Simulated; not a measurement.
# CdSe: response to strain

Base system: CdSe in the zinc blende structure (space group F-43m, No. 216).

```
CELL_PARAMETERS angstrom
      0.00000     3.06658     3.06658
      3.06658     0.00000     3.06658
      3.06658     3.06658     0.00000
ATOMIC_POSITIONS crystal
  Cd 0.00000 0.00000 0.00000
  Se 0.25000 0.25000 0.25000
```

Cartesian axes are those of the cell as printed.

Strains are applied to the cell and any free atomic positions relax; under biaxial strain the out-of-plane vector relaxes too.

The values are results of r2SCAN (PAW, without spin-orbit coupling), not measurements.

Candidates:
(a) biaxial strain +0.42 %, plane normal [111], relaxed out of plane
(b) biaxial strain +1.67 %, plane normal [111], relaxed out of plane
(c) biaxial strain +2.08 %, plane normal [111], relaxed out of plane

Problem. Order them by out-of-plane strain, lowest first.

Solution. (c) biaxial strain +2.08 %, plane normal [111], relaxed out of plane (-1.83 %), (b) biaxial strain +1.67 %, plane normal [111], relaxed out of plane (-1.46 %), (a) biaxial strain +0.42 %, plane normal [111], relaxed out of plane (-0.36 %)

No phonon test of stability was made.
